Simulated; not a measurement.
**Al on the Mo site (Al_Mo) (the NiAs-type model of MoN (P6_3/mmc) host)**

All values below come from PBE, PAW (plane waves to 420 eV). Details: 96-site cell; 4×4×3 shifted k-points; start: the Mo site; the relaxation kept the symmetry of the starting site; flagged in the runs: a host that isn't quite at rest in this cell.

Neighbours after relaxation, in Å: of the Al atom: N 2.06, N 2.06, N 2.06, N 2.06, N 2.08, N 2.08.

Formation energies E_f are those of the neutral cell. Chemical conditions: Mo-rich (Δμ(Mo) = -0.027 eV, Δμ(Al) = -1.99 eV, bounded by Mo2N (I4_1/amd), wurtzite AlN; only phases computed here count, gases as isolated molecules at 0 K); N-rich (Δμ(Mo) = -0.77 eV, Δμ(Al) = -2.74 eV, bounded by wurtzite AlN; only phases computed here count, gases as isolated molecules at 0 K). Reference phases: Al: fcc Al, Mo: bcc Mo.

| charge | moment (μB) | largest move off a lattice site (Å) | E_f, Mo-rich (eV) | E_f, N-rich (eV) |
|---|---|---|---|---|
| 0 | not spin-polarised | 0.13 | 1.24 | 1.24 |

Since the undistorted host isn't at rest in this cell, the defect's relaxation can also release energy from the host's own distortion. The formation energies may thus be too low, by an amount that wasn't measured.

All states together cost about 70 core-minutes (a rough figure).
